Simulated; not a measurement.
# Heterobilayers with ZnO-ML

Plane-wave PAW runs of the program at PBE+D3(BJ), 420 eV, without spin–orbit coupling; bilayers in 1×1 cells each in the registry named, which need not be the lowest; interaction energies of the frozen layers; gaps on sampled points. Unlike sheets are strained to one cell, and sheets marked ML, silicene, germanene, stanene, blue-P, arsenene, antimonene, bismuthene, InS, InTe and GaTe are predicted or substrate-bound forms, here free.

```tsv
bilayer	spacing (Å)	interaction (meV/Å²)	PBE gap (eV)	HSE06 gap (eV)
ZnO-ML on WS2, antiparallel, shifted by (2/3,1/3); WS2 trigonal-prismatic (1H); facing atoms over hollows or bridges	[?]	[?]	[?]	1.99
GaN-ML on ZnO-ML, antiparallel; facing Ga atop O and N atop Zn, held by symmetry	2.33	-57.9	1.81	3.36
ZnO-ML on MoS2, antiparallel; MoS2 trigonal-prismatic (1H); facing Zn atop S, held by symmetry	2.95	-28.7	0.24	1.10
BP-ML on ZnO-ML, parallel, shifted by (2/3,1/3); BP-ML is planar boron phosphide; facing P atop Zn, held by symmetry	3.17	-21.5	[?]	[?]
```

Question: Fill in the missing entries.

Answer: 
- ZnO-ML on WS2, antiparallel, shifted by (2/3,1/3); WS2 trigonal-prismatic (1H); facing atoms over hollows or bridges, spacing (Å): 2.91
- ZnO-ML on WS2, antiparallel, shifted by (2/3,1/3); WS2 trigonal-prismatic (1H); facing atoms over hollows or bridges, interaction (meV/Å²): -28.3
- ZnO-ML on WS2, antiparallel, shifted by (2/3,1/3); WS2 trigonal-prismatic (1H); facing atoms over hollows or bridges, PBE gap (eV): 1.01
- BP-ML on ZnO-ML, parallel, shifted by (2/3,1/3); BP-ML is planar boron phosphide; facing P atop Zn, held by symmetry, PBE gap (eV): 0.52
- BP-ML on ZnO-ML, parallel, shifted by (2/3,1/3); BP-ML is planar boron phosphide; facing P atop Zn, held by symmetry, HSE06 gap (eV): 1.54
